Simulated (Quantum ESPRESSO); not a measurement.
**Several settings converged on NiO (R3m, 4 atoms in the cell)**

```xyz
4
Lattice="4.1591 2.0795 2.0795 2.0795 4.1591 2.0795 2.0795 2.0795 4.1591" Properties=species:S:1:pos:R:3 pbc="T T T"
Ni     0.0289     0.0289     0.0289
Ni     4.1591     4.1591     4.1591
O      2.0795     2.0795     2.0795
O      6.2386     6.2386     6.2386
```
Moments meant for the start (each program seeds them in its own way; μB, in the order of the atoms Ni Ni O O): 2.0 -2.0 0.0 0.0.

Base method: PBEsol, PSlibrary PAW (PBE) pseudopotentials (plane waves; Quantum ESPRESSO).

Base settings: ecutwfc = 55 Ry; ecutrho = 330 Ry; occupations = smearing; smearing = fermi-dirac; degauss = 0.000734986 Ry; nspin = 2; input_dft = pbesol; K_POINTS = automatic 4 4 4 0 0 0; conv_thr = 1e-10 Ry; mixing_beta = 0.3.

The count of work is k-points × plane waves × bands × iterations; it is no time. Core times come from one kind of shared machine, to one figure; runs under 30 s give none.

**The plane-wave cutoff**

Moved along: ecutrho.

The mesh stays at the base's, so the ladder's end is converged at best in this setting alone.

Only quantities that move along the ladder and can be compared are tabulated; the gap is left out on so coarse a mesh.

| ecutwfc | free energy less the last step's (meV/atom) | pressure (GPa) | largest difference of a force vector from the last step's (eV/Å) | count of work / last | core time / last (rough) |
|---|---|---|---|---|---|
| 19 Ry | 9897.12 | -591.07 | 0.317 | 0.066 | 0.1 |
| 22 Ry | 4628.19 | -325.52 | 0.172 | 0.069 | 0.2 |
| 25 Ry | 2028.20 | -165.98 | 0.111 | 0.079 | – |
| 30 Ry | 517.86 | -51.99 | 0.028 | 0.10 | 0.2 |
| 38 Ry | 81.26 | -10.75 | 0.016 | 0.15 | 0.2 |
| 55 Ry | 12.77 | -4.76 | 0.000 | 0.27 | 0.3 |
| 132 Ry | 0.00 | -4.39 | 0.000 | 1.0 | 1 |

Coarsest ecutwfc that holds the forces within 0.02 eV/Å of the last step, with all finer ones: 38 Ry, at 0.15 of the last step's count of work and about 0.2 of the last step's time; the step before is off by 0.028 eV/Å.

Coarsest ecutwfc that holds the pressure within 1 GPa of the last step, with all finer ones: 55 Ry, at 0.27 of the last step's count of work and about 0.3 of the last step's time; the step before is off by 6.4 GPa.

Coarsest ecutwfc that holds the free energy within 5 meV/atom: not settled: the last two steps still differ by 13 meV/atom, over half the tolerance, so the ladder does not show it.

At the lowest cutoff the pressure lies 587 GPa under the last step's, the usual sign of Pulay stress in an incomplete plane-wave basis.

**The cutoff for other potential files**

Level: DFT, PBEsol, plane waves, PseudoDojo standard norm-conserving (PBESOL) pseudopotentials.

In this ladder: ecutrho = default; input_dft = default; pseudopotentials = {Ni1: Ni.upf, Ni2: Ni.upf, O: O.upf}.

The second cell is the first with its lattice scaled by 0.98.

The mesh stays at the base's, so the ladder's end is converged at best in this setting alone.

Only quantities that move along the ladder and can be compared are tabulated; the gap is left out on so coarse a mesh.

| ecutwfc | free energy less the last step's (meV/atom) | energy of the compressed cell less the first (meV/atom) | pressure (GPa) | largest difference of a force vector from the last step's (eV/Å) | count of work / last | core time / last (rough) |
|---|---|---|---|---|---|---|
| 45 Ry | 19970.83 | 110.51 | -1248.31 | 1.072 | 0.14 | 0.10 |
| 70 Ry | 455.95 | -2.75 | -80.55 | 0.012 | 0.24 | 0.1 |
| 100 Ry | 1.05 | 2.20 | -5.83 | 0.000 | 0.38 | 0.2 |
| 200 Ry | 0.00 | 2.20 | -5.81 | 0.000 | 1.0 | 1 |

Coarsest ecutwfc that holds the energy of the compressed cell less the first within 0.2 meV/atom of the last step, with all finer ones: 100 Ry, at 0.38 of the last step's count of work and about 0.2 of the last step's time; the step before is off by 5.0 meV/atom.

Coarsest ecutwfc that holds the forces within 0.01 eV/Å of the last step, with all finer ones: 100 Ry, at 0.38 of the last step's count of work and about 0.2 of the last step's time; the step before is off by 0.012 eV/Å.

Coarsest ecutwfc that holds the pressure within 0.5 GPa of the last step, with all finer ones: 100 Ry, at 0.38 of the last step's count of work and about 0.2 of the last step's time; the step before is off by 75 GPa.

At the lowest cutoff the pressure lies 1240 GPa under the last step's, the usual sign of Pulay stress in an incomplete plane-wave basis.

On the base run: the starting cell has typed, rounded lattice constants, without a prior relaxation at this level. Its lattice was rescaled by up to half a per cent. One atom was moved a little off its site on purpose. The magnetic order is the one reached from the typed start; others were not searched systematically. In the base run, with a pressure of about -5 GPa the cell is away from its equilibrium volume at this level.
